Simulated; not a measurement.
**A computed series for AlN: response to strain**

The reference is AlN in the zinc blende structure (space group F-43m, No. 216).

```yaml
crystal:
  lattice:
    - [0.00000, 2.20159, 2.20159]
    - [2.20159, 0.00000, 2.20159]
    - [2.20159, 2.20159, 0.00000]
  atoms:
    - { symbol: Al, position: [0.00000, 0.00000, 0.00000] }
    - { symbol: N, position: [0.25000, 0.25000, 0.25000] }
```

Cartesian axes are those of the cell as printed.

Strains are applied to the cell and any free atomic positions relax; under biaxial strain the out-of-plane vector relaxes too.

Level of theory: Kohn–Sham DFT with the PBE functional, run with PAW and 420 eV plane waves, no spin-orbit coupling.

Candidates:
(a) biaxial strain +2.50 %, plane normal [001], relaxed out of plane
(b) biaxial strain +1.00 %, plane normal [001], relaxed out of plane
(c) biaxial strain −1.50 %, plane normal [001], relaxed out of plane
(d) biaxial strain −2.50 %, plane normal [001], relaxed out of plane
(e) biaxial strain +2.00 %, plane normal [001], relaxed out of plane

Before the change:

| Property | Result |
|---|---|
| Band gap | 3.31 eV |

### Question
Order them by band gap, highest first.

### Answer
(c) biaxial strain −1.50 %, plane normal [001], relaxed out of plane (3.23 eV), (b) biaxial strain +1.00 %, plane normal [001], relaxed out of plane (3.19 eV), (d) biaxial strain −2.50 %, plane normal [001], relaxed out of plane (3.17 eV), (e) biaxial strain +2.00 %, plane normal [001], relaxed out of plane (3.09 eV), (a) biaxial strain +2.50 %, plane normal [001], relaxed out of plane (3.04 eV)

No phonon test of stability was made. This is not the structure that AlN has at room temperature and ambient pressure.
